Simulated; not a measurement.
Consider a periodic stack without vacuum, fcc Pd (0 0 1) on zinc-blende GaAs (0 0 1) (film strained to the substrate, faces as cut): substrate slab As6Ga5, film Pd12, surface cells [[1, 0], [1, 1]] and [[0, -1], [2, 1]], film strained by +3.0 and +3.0 %, faces As/As and Pd/Pd as cut (like faces can put a slab off its formula). Its start:

```xyz
23
Lattice="4.0628 0.0000 0.0135 0.0000 4.0628 -0.0261 -0.2411 -0.8621 26.6710" Properties=species:S:1:pos:R:3 pbc="T T T"
As     0.0858     2.1336     3.4898
As     2.2803     0.1800     0.5307
As     0.0511     2.0650     9.2746
As     2.0912     0.0211     6.4068
As     0.0546     3.3811    14.7823
As     2.0655     0.0064    12.1927
Ga     0.0588     0.1220     4.9543
Ga     2.1158     2.2198     2.0055
Ga     0.0442     0.0520    10.7512
Ga     2.0743     2.0619     7.8534
Ga     2.0887     1.9843    13.7594
Pd     2.0758     1.3127    18.1584
Pd     0.0439    -0.7134    18.1714
Pd     0.0492     1.3242    16.1358
Pd     2.0813    -0.7435    16.1944
Pd     2.0653     1.3331    21.9389
Pd     0.0324    -0.6976    21.9477
Pd     0.0390     1.3254    20.0486
Pd     2.0697    -0.7078    20.0653
Pd     2.0485     1.3434    25.7845
Pd     0.0138    -0.6846    25.8352
Pd     0.0261     1.3426    23.8267
Pd     2.0565    -0.6919    23.8391
```

The start was prepared with a machine-learned potential, and the result is one local minimum, with the in-plane cell held and forces under 0.04 eV/Å; the film can end far from its bulk form.

Method: PBE (plane waves to 420 eV, PAW). No spin–orbit coupling; the runs are not spin-polarised; PBE gaps are too small against experiment. Its k-point mesh 8×8×1, Fermi–Dirac width 0.05 eV.

**Question.** Predict the relaxed interface.

**Answer.** 
| Quantity | Result |
|---|---|
| interface area | 16.5 Å² |
| period | 26.99 Å |
| gaps between the outermost planes at the two interfaces | 1.40 and 1.39 Å |
| As–Pd contacts across the interfaces within 1.22 times the sum of covalent radii | 8, mean 2.49 Å |
| Ga–Pd contacts across the interfaces within 1.22 times the sum of covalent radii | 2, mean 2.99 Å |
| estimate of the barrier | withheld, since the Fermi level falls at or inside a band of the host, which a slab this thin can't settle |
